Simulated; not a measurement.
Take Li2O2 (space group P6_3/mmc, No. 194; a = 3.1231 Å, c = 7.5647 Å; with O–O pairs, as in a peroxide) as the base.

Method: PBEsol (plane waves to 420 eV, PAW, spin-orbit coupling left out).

Carriers are added at fixed cell with a uniform background; the Fermi–Dirac width is that of 300 K.

One change was made to it. Results:

The largest internal atomic displacement comes out as 0.189 Å; the Fermi level relative to the doped band's edge (positive inside the band; to 0.05 eV) is +1.10 eV; the gap between the host's bands drops by 2.08 eV, from 2.20 eV to 0.12 eV.

**Question.** Which of these changes matches the shifts?
(A) electrons 3.0×10^21 cm⁻³
(B) electrons 2.0×10^22 cm⁻³
(C) holes 7.0×10^21 cm⁻³
(D) electrons 7.0×10^21 cm⁻³

**Answer.** B, electrons 2.0×10^22 cm⁻³. For comparison, the Fermi level from band edge in the other runs: electrons 7.0×10^21 cm⁻³ gives +0.70 eV; electrons 3.0×10^21 cm⁻³ gives +0.45 eV; holes 7.0×10^21 cm⁻³ gives +0.15 eV.

Charged cell with a jellium background: band edges are those of the host's band count, energies are not comparable with the neutral cell, and many-body gap narrowing is missing. No phonon test of stability was made.

The program is a first-principles code.
